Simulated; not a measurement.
Consider SrTiO₃ in the cubic perovskite structure (space group Pm-3m, No. 221).

```yaml
crystal:
  lattice:
    - [3.89114, 0.00000, 0.00000]
    - [0.00000, 3.89114, 0.00000]
    - [0.00000, 0.00000, 3.89114]
  atoms:
    - { symbol: Sr, position: [0.00000, 0.00000, 0.00000] }
    - { symbol: Ti, position: [0.50000, 0.50000, 0.50000] }
    - { symbol: O, position: [0.50000, 0.00000, 0.50000] }
    - { symbol: O, position: [0.00000, 0.50000, 0.50000] }
    - { symbol: O, position: [0.50000, 0.50000, 0.00000] }
```

Cartesian axes are those of the cell as printed.

Calculations: unnamed code, PBEsol, PAW, cutoff 420 eV, no spin-orbit coupling.

For the base, the cell is relaxed and the stress is zero to within 0.01 GPa.

Modification: uniaxial strain ε_zz = −0.60 %, all other strain components held at zero, atoms relaxed at fixed cell.

Problem. Estimate the effect on the stress.

Solution. The stress (xx, yy, zz, yz, xz, xy; compression positive) amounts to (0.63, 0.63, 2.16, 0.00, 0.00, 0.00) GPa.

Stability against distortions was not tested. The final runs are not spin-polarised. Many cubic perovskites are stable only at high temperature; tilts and polar distortions were not tested.
